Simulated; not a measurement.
End structure of F on the unreconstructed (001) (indexed on the two-atom tetragonal cell) surface of TiAl (top plane Al), one in a 2x2 cell, started at the site 'top Al':

```yaml
crystal:
  lattice:
    - [5.65099, 0.00000, 0.00000]
    - [0.00000, 5.65099, 0.00000]
    - [0.00000, 0.00000, 27.50000]
  atoms:
    - { symbol: Al, position: [0.00000, 0.00000, 0.35580] }
    - { symbol: Al, position: [0.00000, 0.50000, 0.35580] }
    - { symbol: Al, position: [0.50000, 0.00000, 0.35580] }
    - { symbol: Al, position: [0.50000, 0.50000, 0.35580] }
    - { symbol: Ti, position: [0.25000, 0.25000, 0.42511] }
    - { symbol: Ti, position: [0.25000, 0.75000, 0.42511] }
    - { symbol: Ti, position: [0.75000, 0.25000, 0.42511] }
    - { symbol: Ti, position: [0.75000, 0.75000, 0.42511] }
    - { symbol: Al, position: [0.00000, 0.00000, 0.50014] }
    - { symbol: Al, position: [0.00000, 0.50000, 0.50023] }
    - { symbol: Al, position: [0.50000, 0.00000, 0.50023] }
    - { symbol: Al, position: [0.50000, 0.50000, 0.50025] }
    - { symbol: Ti, position: [0.24739, 0.24739, 0.57592] }
    - { symbol: Ti, position: [0.24739, 0.75261, 0.57592] }
    - { symbol: Ti, position: [0.75261, 0.24739, 0.57592] }
    - { symbol: Ti, position: [0.75261, 0.75261, 0.57592] }
    - { symbol: Al, position: [0.00000, 0.00000, 0.64842] }
    - { symbol: Al, position: [0.00000, 0.50000, 0.64153] }
    - { symbol: Al, position: [0.50000, 0.00000, 0.64153] }
    - { symbol: Al, position: [0.50000, 0.50000, 0.64283] }
    - { symbol: F, position: [0.00000, 0.00000, 0.71048] }
```

Set-up: 21 atoms, 7.9 Å thick at the start under the adsorbate (thin: gaps and levels are the slab's own); mesh 5x5x1; 0.1 eV smearing; dipole correction on; 8 atoms held, the rest relaxed; symmetry of the start imposed; no spin, no spin-orbit, no U, no dispersion correction.

More negative is more strongly bound.

Question: Predict the shift of the top vacuum level, measured from the bottom one, against the same slab when clean from PBE.

Answer: 1.00 eV

Question: Work out from the PBE structure above the height of F over the mean height of the four top Al atoms.

Answer: 184.0 pm

Question: Give the change of the work function at the level PBE.

Answer: 0.96 eV

Question: Give the adsorption energy against ½ F2(g) at the level PBE.

Answer: -428 kJ/mol
